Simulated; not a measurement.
Band structure of AlFe (P1, 2 atoms in the cell).

```
AlFe
1.0
    2.84551     0.00000     0.00000
    0.00000     2.84551     0.00000
    0.00000     0.00000     2.84551
Al Fe
1 1
Direct
  0.00287   0.99805   0.00256
  0.49713   0.50195   0.49744
```
Moments meant for the start (each program seeds them in its own way; μB, in the order of the atoms Al Fe): 0.0 4.0.

Level of theory: PBE, PAW files (plane waves).

Settings: basis.ecutwfc = 30.9 Ry; kpoints.mp_grid.grid = 7 7 7; hamiltonian.xc = pbe; hamiltonian.pseudopotentials = {kind: paw} (the program's default PAW files); magnetization.spin_polarized = true; scf.occupations.method = gaussian; scf.occupations.width = 0.01 Ry; kpoints.band_path.npoints = 8.

The starting cell comes from a database of computed structures (which also holds hypothetical and non-ambient phases and stackings), without a prior relaxation at this level. Its atoms were displaced at random from the sites of space group no. 221. The moments shrank to a small part of their start, a low-spin state that need not be the lowest.

Levels in eV from the Fermi level, bands 7 to 14 of the first spin channel:
| point | 7 | 8 | 9 | 10 | 11 | 12 | 13 | 14 |
|---|---|---|---|---|---|---|---|---|
| Γ | -2.60 | -0.33 | -0.33 | -0.33 | 6.50 | 6.50 | 6.50 | 9.45 |
| X | -1.93 | -1.32 | -1.32 | -0.20 | 1.01 | 8.67 | 11.16 | 11.16 |
| M | -2.17 | -2.17 | -1.09 | -1.09 | 0.54 | 3.38 | 4.30 | 13.13 |
| R | -3.72 | 0.58 | 0.58 | 2.96 | 2.96 | 2.96 | 4.53 | 6.16 |

Bands cross the Fermi level along this path, so the cell is metallic at this level.

The net moment of the cell came out as 0.61 μB.

Keys are those of the program.
